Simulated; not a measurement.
Input for Y-slab alone, frozen as in the stack:

Input:
```yaml
crystal:
  lattice:
    - [3.503610289, 0.0, 0.0]
    - [-1.751805144, 3.034215515, 0.0]
    - [0.0, 0.0, 32.95]
  atoms:
    - { symbol: Y, position: [0.0, 0.0, 0.46779435] }
    - { symbol: Y, position: [0.333333333, 0.666666667, 0.551611098] }
    - { symbol: Y, position: [0.0, 0.0, 0.639662949] }
    - { symbol: Y, position: [0.333333333, 0.666666667, 0.724919242] }
  symmetry: { detect: true }
basis:
  ecutwfc: 420
  ecutrho_ratio: 4
  xc_grid: 2
kpoints:
  mp_grid: { grid: [15, 15, 1] }
hamiltonian:
  xc: pbe
  dispersion: d3bj
  pseudopotentials: { kind: paw }
scf:
  n_extra_bands: 15
  occupations: { method: fermi_dirac, width: 0.05 }
output:
  forces: true
  eigenvalues: true
efield:
  axis: 3
  dipole_correction: true
```

These are PBE+D3(BJ) (plane waves to 420 eV, PAW) values and carry that method's errors. Scalar-relativistic, without spin–orbit coupling. Its k-point mesh 15×15×1, Fermi–Dirac width 0.05 eV. A dipole correction is on.

**Question.** What does the end of the output print (band table and long remarks left out, numbers rounded to eight decimals)?

**Answer.** 
```
SCF converged after 9 iterations
Free energy (F): -15394.343151 eV
Harris-Foulkes:  -15394.343151 eV  (|F-HF|=1.17e-8)
Internal energy: -15394.260790 eV  (E = F + TS)
E sigma→0 (E₀):  -15394.301970 eV
Entropy (-TS):   -0.082361 eV (-20.590 meV/atom)
Fermi energy:    1.477088 eV
Dipole field:    D = -0.000063 V/Å  (p = -0.000122 e·Å, saw-weighted, corrected)
Work function:   Φ+ = 3.3425 eV   Φ− = 3.3405 eV
Levels:          The Fermi level and band energies are counted from a zero that moves with the ramp; work functions are not
--- Per-component energies (eV) ---
  E_band       = -831.421072
  E_kinetic    = 1221.919003
  E_local      = -42179.266767  (includes V_loc(G=0)·N_el)
  E_nonlocal   = 201.850132
  E_hartree    = 20466.185346
  E_xc         = -692.137414
  E_vxc        = -794.719842  (∫ρ·V_xc dr)
  E_paw        = -11301.807311  (= ΣΔE_a)
  E_vpaw       = -213.589661  (= ΣTr[D̂ρ^β])
  E_aug_tail   = 0.000012  (compensation charges beyond the density's cutoff)
  E_efield     = 0.000000  (sawtooth field / dipole correction)
  E_vefield    = -0.000033  (∫n·V_field dr)
  E_ewald      = 16890.111184
  E_disp       = -1.114975  (pairwise vdW)
  E_smearing   = -0.082361  (= −TS)
  E_closure    = 0.000000  (closes the sum)
  Σ components = -15394.343151   (vs F -15394.343151, Δ=0.00e0)
--- Forces (eV/Å), atoms counted from 1 ---
  atom   1  Y     0.00000000    0.00000000    -0.10831774
  atom   2  Y     0.00000000     0.00000000     0.10807268
  atom   3  Y      0.00000000    0.00000000    -0.00516742
  atom   4  Y     0.00000000    0.00000000     0.00542112
  max |Σ_I F_I| component: 8.64e-6 eV/Å
```

Cost: about 50 core-seconds (a rough figure).
